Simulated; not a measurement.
A periodic cell of Sc (hcp) whose third vector is tilted, so that it holds one planar fault; atoms relaxed along the normal.

```xyz
12
Lattice="3.3179 0.0000 0.0000 1.6589 5.9288 0.0000 0.2765 -2.4266 15.0803" Properties=species:S:1:pos:R:3 pbc="T T T"
Sc     0.0000    27.2177    13.8478
Sc     3.3179     7.7328     1.2325
Sc     0.0000     4.5363     1.5305
Sc     3.3179    12.2691     3.6210
Sc     0.0000     9.0726     3.9956
Sc     3.3179    16.8053     6.0930
Sc     0.0000    13.6088     6.5122
Sc     3.3179    21.3416     8.5681
Sc     0.0000    18.1451     8.9872
Sc     3.3179    25.8779    11.0847
Sc     0.0000    22.6814    11.4593
Sc     3.3179    30.4142    13.5497
```

k-points: Γ-centred 13×7×3 mesh; occupations: Fermi-Dirac, 0.10 eV; spin polarisation not allowed. No spin-orbit coupling.

By how much is the crystal slipped, and what fault energy does the program with PBE give against the unslipped cell?

On the pyramidal I {10-11} plane the upper crystal moved by 7/12 of 1/3<11-20>, a shift of (1.94, 0.00) Å; the fault energy is 514 mJ/m² at the held height of the stack.
